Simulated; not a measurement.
Take Nb in the bcc (W type) structure (space group Im-3m, No. 229; relaxed with 0.1 eV smearing) as the base.

```yaml
crystal:
  lattice:
    - [-1.65574, 1.65574, 1.65574]
    - [1.65574, -1.65574, 1.65574]
    - [1.65574, 1.65574, -1.65574]
  atoms:
    - { symbol: Nb, position: [0.00000, 0.00000, 0.00000] }
```

Cartesian axes are those of the cell as printed.

Computed with PBE/PAW, no SOC.

Before the change:

The shortest interatomic distance comes out as 2.868 Å. The pressure is 0.0 GPa.

Modification: compressive biaxial strain of 0.42 % in the plane normal to [111], as in epitaxy on a mismatched substrate; the out-of-plane cell vector and the atoms relax.

**Question.** Estimate the effect on the shortest interatomic distance.

**Answer.** The shortest interatomic distance drops by 0.0085 Å, from 2.868 Å to 2.859 Å.

**Question.** Estimate the effect on the out-of-plane strain.

**Answer.** The out-of-plane strain amounts to +0.70 %.

**Question.** Predict the new pressure.

**Answer.** The pressure (mean of the normal stresses, compression positive) goes from zero to 0.2 GPa.

**Question.** How does this affect the energy relative to the base?

**Answer.** The energy is nearly the same.

Whether these cells are dynamically stable was not tested. All final runs are without spin polarisation.
